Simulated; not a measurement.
rock salt MgSe, (110) cell, strained to BaO (held in plane at the lattice of BaO): strain +1.20 and +1.20 % in plane, -0.61 % along the normal after relaxing.

```yaml
crystal:
  lattice:
    - [3.94120, 0.00000, 0.00000]
    - [0.00000, 5.57372, 0.00000]
    - [0.00000, 0.00000, 3.87080]
  atoms:
    - { symbol: Mg, position: [0.00000, 0.00000, 0.00000] }
    - { symbol: Se, position: [0.00000, 0.50000, 0.00000] }
    - { symbol: Mg, position: [0.50000, 0.50000, 0.50000] }
    - { symbol: Se, position: [0.50000, 0.00000, 0.50000] }
```

Levels used, each named beside its values: PBE (plane waves to 420 eV, PAW); r2SCAN (plane waves to 500 eV, PAW); PBE with spin-orbit coupling (plane waves to 420 eV, PAW); HSE06 (plane waves to 420 eV, PAW). Geometries and values that name no level are of the first. Values not marked SOC have no spin–orbit coupling; PBE gaps are too small against experiment. Its k-point mesh 8×6×8, Fermi–Dirac width 0.01 eV. HSE06 ran on meshes of its own (5×4×5); its edges and gaps are taken over the mesh and over extra points off it, mostly where PBE has its edges.

All levels ran on one geometry.

```csv
level,mesh,gap (eV),valence edge over the mean potential (eV),conduction edge (eV)
PBE,8×6×8,1.66,2.54,4.20
r2SCAN,8×6×8,2.33,2.29,4.62
HSE06,5×4×5,2.50,1.96,4.46
PBE+SOC,8×6×8,1.54,2.66,4.20
```
